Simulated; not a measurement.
**MgS: energy against volume**

MgS (rock salt, Fm-3m, 17.394 Å³/atom at rest, cube axes along x, y and z) under an equal strain ε along all three axes. PBEsol in a plane-wave DFT program (PAW, default set), 420 eV, 11×11×11 Γ-centred mesh, Fermi-Dirac smearing 0.05 eV; ions are relaxed within the symmetry of each cell.

Here V stands for volume and E for E less E0.

```
volume (Å³/atom)  E less E0 (meV/atom)  pressure (GPa)
----------------  --------------------  --------------
15.875                               ?               ?
16.371                           16.24            5.35
16.623                            8.99            3.88
16.878                            3.93            2.50
17.135                            0.97            1.21
17.394                            0.00            0.00
17.656                            0.94           -1.13
17.921                            3.70           -2.19
18.189                            8.20           -3.19
18.459                           14.37           -4.11
```

The 9 complete rows are fitted with the third-order Birch-Murnaghan form, a cubic in V^(-2/3), E against V. With u = V^(-2/3) - 0.149, the rows have u = 0.006102, 0.004530, 0.002980, 0.001456, -0.000041, -0.001518, -0.002976, -0.004414, -0.005827. Least squares gives E = 0.003 + 37.0·u + 429671·u² + 49940·u³. Residuals (row less fit): 0.001, -0.002, 0.000, 0.002, -0.002, 0.003, 0.003, -0.007, 0.003; standard error 0.004 (degrees of freedom: 5). Its minimum lies at u = -0.000043, so V0 = (0.148957)^(-3/2) = 17.39. There d²E/du² = 859300 and d³E/du³ = 299600, so B0 = (4/9) × 17.39^(-7/3) × 859300 × 0.160218 = 78.1 GPa (the last factor turns the table's units into GPa).

Question: Estimate the missing E (V = 15.875); what did the run itself give?

Answer: u = 0.009316, so E = 0.003 + 37.0 × 0.009316 + 429671 × 0.009316² + 49940 × 0.009316³ = 37.678 meV/atom. The calculation gives 37.70 meV/atom, 0.022 meV/atom above the prediction (0.1 % of the range of E in the table). The row lies outside the fitted rows, so this is an extrapolation. The fitted rows scatter only by rounding.

Other structures, which can take over under pressure, weren't tried. Rows are the converged runs of the series near zero and its far end; series whose fitted rows scatter by over a few per cent of the range, as at a crossing or softening among them, aren't shown in this form.
